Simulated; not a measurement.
BeS, response to strain

Base system: BeS in the zinc blende structure (space group F-43m, No. 216; a = 4.876 Å). Axes: x, y, z lie along the cube axes.

Strains are applied to the cell and any free atomic positions relax; under biaxial strain the out-of-plane vector relaxes too.

Levels (PAW, earlier PAW set): PBE (420 eV, scalar-relativistic without spin-orbit coupling); r2SCAN (500 eV, without spin-orbit coupling); HSE06 (420 eV, no spin-orbit coupling); PBE+SOC (420 eV, with spin-orbit coupling); HSE06+SOC (420 eV, spin-orbit coupling included).

Band gaps by level, all at the geometries relaxed with PBE:

```json
[
 {"case": "base", "PBE": "3.15 eV", "r2SCAN": "3.60 eV", "HSE06": "4.10 eV", "PBE+SOC": "3.11 eV", "HSE06+SOC": "4.06 eV"},
 {"case": "biaxial strain +1.23 %, plane normal [110], relaxed out of plane", "PBE": "3.09 eV", "r2SCAN": "3.54 eV", "HSE06": "4.04 eV", "PBE+SOC": "3.08 eV", "HSE06+SOC": "4.02 eV"},
 {"case": "isotropic strain −5.34 %", "PBE": "2.72 eV", "r2SCAN": "3.17 eV", "HSE06": "3.66 eV", "PBE+SOC": "2.69 eV", "HSE06+SOC": "3.62 eV"},
 {"case": "uniaxial strain ε_zz = −3.61 %", "PBE": "2.75 eV", "r2SCAN": "3.19 eV", "HSE06": "3.69 eV", "PBE+SOC": "2.74 eV", "HSE06+SOC": "3.68 eV"},
 {"case": "strain tensor (xx, yy, zz, yz, xz, xy) = (+1.42, +0.10, +0.70, +0.03, +0.73, +0.60) %", "PBE": "3.08 eV", "r2SCAN": "3.53 eV", "HSE06": "4.03 eV", "PBE+SOC": "3.06 eV", "HSE06+SOC": "4.01 eV"},
 {"case": "tensor shear ε_yz = −1.84 %", "PBE": "2.97 eV", "r2SCAN": "3.41 eV", "HSE06": "3.91 eV", "PBE+SOC": "2.96 eV", "HSE06+SOC": "3.90 eV"}
]
```

A biaxial case was relaxed in a doubled cell and then solved in the primitive one. Single points use the geometry relaxed with PBE. HSE06 gaps are upper bounds (no full band path). The spin-orbit shifts are approximate. Stability against distortions was not tested.
